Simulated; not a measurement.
Unnamed-code run on HgS in the rocksalt structure, a high-pressure phase (Fm-3m, 2 atoms in the cell): self-consistent single point.

Level of theory: PBEsol, default PAW files made with PBE (plane waves; the unnamed code).

The change in words: lattice scaled by 0.98; kpoints.mp_grid.grid: 10 10 10 → 6 6 6. Reference geometry:
```xyz
2
Lattice="0.0000 2.7768 2.7768 2.7768 0.0000 2.7768 2.7768 2.7768 0.0000" Properties=species:S:1:pos:R:3 pbc="T T T"
Hg     0.0000     0.0000     0.0000
S      2.7768     2.7768     2.7768
```

Reference input (self-consistent single point, DFT, PBEsol, plane waves, default PAW files made with PBE): basis.ecutwfc = 30.9 Ry; kpoints.mp_grid.grid = 10 10 10; hamiltonian.xc = pbesol; hamiltonian.pseudopotentials = {kind: paw} (the program's default PAW files); scf.occupations.method = fermi_dirac; scf.occupations.width = 0.0073 Ry. This run's input differs from it in these lines:

Unnamed-code input:
```diff
@@ -2,5 +2,5 @@
   lattice:
-    - [0.00000000, 2.77681100, 2.77681100]
-    - [2.77681100, 0.00000000, 2.77681100]
-    - [2.77681100, 2.77681100, 0.00000000]
+    - [0.00000000, 2.72127500, 2.72127500]
+    - [2.72127500, 0.00000000, 2.72127500]
+    - [2.72127500, 2.72127500, 0.00000000]
   atoms:
@@ -11,3 +11,3 @@
 kpoints:
-  mp_grid: { grid: [10, 10, 10] }
+  mp_grid: { grid: [6, 6, 6] }
 hamiltonian:
```

Output, abridged:

```
SCF iter   1: F=—  HF=-14553.036087 eV  |F-HF|=—  |Δ(HF+E_count)|=         —  Δρ=6.67e-3  dr2=2.30e-2  ethr=1.77e-3  ⟨swp⟩=4.9  Hψ=1290  notcnv=0
all-band conjugate gradients solve this SCF's bands
preconditioner: auto → Kerker (q_TF=auto, 2.536 Å⁻¹)
SCF iter   2: F=—  HF=-14553.031163 eV  |F-HF|=—  |Δ(HF+E_count)|=   4.92e-3  Δρ=3.16e-3  dr2=5.50e-3  ethr=8.85e-5  ⟨swp⟩=1.0  Hψ=400  notcnv=0
SCF iter   3: F=—  HF=-14553.029726 eV  |F-HF|=—  |Δ(HF+E_count)|=   1.44e-3  Δρ=5.63e-4  dr2=1.18e-4  ethr=2.11e-5  ⟨swp⟩=2.2  Hψ=389  notcnv=0
SCF iter   4: F=—  HF=-14553.029754 eV  |F-HF|=—  |Δ(HF+E_count)|=   2.77e-5  Δρ=1.35e-4  dr2=9.85e-6  ethr=4.52e-7  ⟨swp⟩=1.6  Hψ=326  notcnv=0
SCF iter   5: F=—  HF=-14553.029773 eV  |F-HF|=—  |Δ(HF+E_count)|=   1.98e-5  Δρ=3.95e-5  dr2=5.89e-7  ethr=3.79e-8  ⟨swp⟩=2.2  Hψ=416  notcnv=0
SCF iter   6: F=-14553.029774 eV  HF=-14553.029774 eV  |F-HF|=8.22e-9  |Δ(HF+E_count)|=   3.94e-7  Δρ=6.38e-6  dr2=1.18e-8  ethr=3.85e-10  ⟨swp⟩=5.0  Hψ=1190  notcnv=0
SCF 1 converged in 6 iterations: F = -14553.029774 eV  dr2 = 1.18e-8
Free energy (F): -14553.029774 eV
Internal energy: -14552.986691 eV  (E = F + TS)
E sigma→0 (E₀):  -14553.008233 eV
Entropy (-TS):   -0.043082 eV (-21.541 meV/atom)
Fermi energy:    11.600353 eV
--- Forces (eV/Å), atoms counted from 1 ---
  atom   1  Hg    -0.00000000     0.00000000     0.00000000
  atom   2  S      0.00000000    -0.00000000    -0.00000000
--- Stress (GPa, compression-positive) ---
        0.569475       0.000000      -0.000000
        0.000000       0.569475      -0.000000
        0.000000      -0.000000       0.569475
  P = ⅓ Tr σ = 0.5695 GPa (5.695 kbar)
  The stress holds the Pulay correction. Without it, at fixed plane waves, as pw.x and ABINIT print it: P = 0.5389 GPa
```

The run converged in 6 iterations. Against the reference run the free energy falls by 4.7 meV/atom and the pressure goes from -3.88 to 0.57 GPa. Both differences mix the compression with the change of k-mesh. With partly filled levels, the 6 × 6 × 6 mesh is coarse enough to shift the energy by as much as the difference itself, so the fall in energy doesn't measure the effect of compression.

The starting cell comes from a database of computed structures (which also holds hypothetical and non-ambient phases and stackings), without a prior relaxation at this level. Its lattice was rescaled by up to half a per cent. For this run, on top of that: lattice scaled by 0.98. The unnamed code's pressure includes its estimate of the finite-basis (Pulay) stress. The run gives no clean gap (levels at the Fermi energy touch, overlap or are partly filled at this smearing), which alone does not show that the compound is a metal.
